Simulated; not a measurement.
Here is the system:

```
BN
1.0
   -0.02580     1.81035     1.81035
    1.81035    -0.02580     1.81035
    1.81035     1.81035    -0.02580
B N
1 1
Direct
  0.99986   0.99986   0.99986
  0.25014   0.25014   0.25014
```

Level of theory: PBE, rigid bands (plane waves, PAW, scalar-relativistic). Condition of this run: biaxial stress in (111) of -18 GPa (compression positive) (the target of the relaxation). Geometry: cell and atoms relaxed with PBEsol, then loaded as said.

**Question.** Predict the hole conductivity mass n e² τ/σ_xx at 300 K, with x along a cubic axis (σ_xx = σ_yy = σ_zz).

**Answer.** 0.67 mₑ. The mass isn't isotropic: σ_xy is positive and over half of σ_xx, so holes are lighter along [111], the normal of the stressed plane, than within that plane.

**Question.** What conductivity effective mass, again from σ_xx, do dilute electrons have at 300 K?

**Answer.** 0.40 mₑ.

**Question.** And the band gap?

**Answer.** 4.37 eV at this level; semilocal functionals usually fall short of the measured gap.

Rigid bands, one relaxation time for all states, no polarons. Spin-orbit coupling is left out. Geometry: cell and atoms relaxed with PBEsol.
